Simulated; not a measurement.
Step 1 of the relaxation of Pt on the Si site + 1 H in silicon, charge −1: positions (Å) and forces (eV/Å). All values below come from PBE, PAW (plane waves to 420 eV). 2×2×2 shifted k-points, no spin polarisation. The relaxation began from the geometry relaxed at the charge before, with small random moves. Other starts of this defect can end lower.

```
65
Lattice="10.9400 0.0000 0.0000 0.0000 10.9400 0.0000 0.0000 0.0000 10.9400" Properties=species:S:1:pos:R:3:forces:R:3 pbc="T T T"
Pt    -0.0299    -0.0775    -0.0779   -0.1060    0.1868    0.2892
Si     0.0347     2.7524     2.7043    0.1560   -0.4406    0.1783
Si     1.3431     1.3264     1.2984   -0.5577   -0.0706   -0.0597
Si     1.3724     4.0964     4.1007    0.0344    0.0744   -0.0122
Si     2.7146     0.0360     2.6952    0.1382    0.0692    0.4237
Si     2.7175     2.7551     0.0544    0.2702   -0.2712   -0.2544
Si     4.1032     1.3710     4.0984   -0.0767   -0.0793   -0.0772
Si     4.0993     4.0974     1.3809    0.1312    0.1835   -0.0268
Si     0.0024     0.0031     5.4679    0.0060   -0.0039    0.0741
Si     0.0246     2.7253     8.2490   -0.2871   -0.0407   -0.3275
Si     1.3745     1.3702     6.8382    0.0273   -0.0015    0.1401
Si     1.3833     4.0956     9.5898   -0.0367    0.1271    0.0958
Si     2.7675     0.0369     8.2285   -0.3581   -0.5703   -0.2660
Si     2.7457     2.7391     5.4817   -0.0466   -0.0083   -0.1138
Si     4.0976     1.3742     9.5899    0.0456    0.3566    0.2801
Si     4.1073     4.1018     6.8521    0.0236    0.0632   -0.0562
Si    -0.0018     5.4662     0.0043    0.0663    0.0475   -0.0255
Si     0.0368     8.2401     2.7565   -0.5463   -0.1940   -0.3301
Si     1.3644     6.8405     1.3706    0.0351    0.0890    0.0741
Si     1.3810     9.5859     4.1057    0.1961    0.2079    0.0025
Si     2.7436     5.4793     2.7384   -0.0562   -0.0116    0.0842
Si     2.7360     8.2405     0.0435   -0.1528   -0.2320   -0.6325
Si     4.1103     6.8506     4.1071   -0.0410   -0.0497   -0.0262
Si     4.0953     9.5925     1.3817    0.1391    0.0288    0.0619
Si     0.0033     5.4535     5.4579   -0.0719    0.0006    0.0038
Si    -0.0102     8.1773     8.1666    0.3886   -0.0497    0.1163
Si     1.3714     6.8156     6.8151   -0.1479   -0.0911    0.0090
Si     1.3594     9.5409     9.5098    0.5042    0.0534    0.0040
Si     2.7342     5.4659     8.2123   -0.0091    0.0917   -0.0305
Si     2.7342     8.2020     5.4750    0.0443    0.0956    0.0272
Si     4.1003     6.8452     9.5675   -0.0438    0.0787    0.3023
Si     4.1026     9.5728     6.8427    0.0378    0.1387    0.0464
Si     5.4669    -0.0014     0.0028    0.0292    0.0031   -0.0329
Si     5.4804     2.7429     2.7391   -0.0653   -0.0678    0.0324
Si     6.8348     1.3654     1.3708    0.0480    0.1697   -0.1811
Si     6.8415     4.1052     4.1100    0.0577    0.0081   -0.0121
Si     8.1842     0.0052     2.7293    0.2678   -0.1308    0.2251
Si     8.2287     2.7292    -0.0147   -0.1108   -0.0532    0.1241
Si     9.5890     1.3789     4.0973   -0.0530    0.0233   -0.2598
Si     9.5864     4.0968     1.3788   -0.1749    0.0576   -0.1470
Si     5.4571    -0.0068     5.4551   -0.0199   -0.0739    0.0136
Si     5.4724     2.7267     8.2058   -0.0170    0.0064    0.0698
Si     6.8104     1.3664     6.8161    0.0591   -0.0114   -0.0715
Si     6.8412     4.0969     9.5667    0.0017    0.0768    0.0864
Si     8.1917     0.0495     8.2046   -0.1866   -0.3878   -0.3210
Si     8.2100     2.7315     5.4692   -0.0067   -0.0261    0.0785
Si     9.5437     1.3444     9.5441    0.3724    0.3663    0.3907
Si     9.5659     4.1008     6.8474    0.2344   -0.0713    0.0628
Si     5.4608     5.4573     0.0026   -0.0828   -0.0402   -0.1089
Si     5.4722     8.2114     2.7359   -0.0271   -0.0120   -0.0137
Si     6.8129     6.8181     1.3678   -0.0785   -0.1202    0.0970
Si     6.8380     9.5647     4.1069    0.0220    0.1316    0.0330
Si     8.2043     5.4687     2.7371    0.0105    0.0505   -0.0512
Si     8.1685     8.1932     0.0515    0.2200   -0.0857   -0.3189
Si     9.5699     6.8418     4.0991    0.1867    0.0569    0.0204
Si     9.5240     9.5637     1.3655    0.2850    0.1888    0.3014
Si     5.4776     5.4773     5.4755   -0.0832   -0.0428    0.0307
Si     5.4818     8.2103     8.2118   -0.0980    0.0545   -0.0166
Si     6.8375     6.8428     6.8443    0.1570   -0.0173    0.0174
Si     6.8504     9.5788     9.5784    0.0005    0.0279    0.0510
Si     8.2177     5.4761     8.2170   -0.1137   -0.0184   -0.0386
Si     8.2174     8.2123     5.4798   -0.0808   -0.0295   -0.0443
Si     9.5806     6.8401     9.5835   -0.1920    0.1632    0.1356
Si     9.5771     9.5801     6.8498   -0.1459    0.1849   -0.0407
H     -0.9554    -1.0047    -1.0225   -0.1222   -0.1595   -0.0858
```

The cell's energy here lies 0.17 eV above the relaxed end, reached after 5 steps.
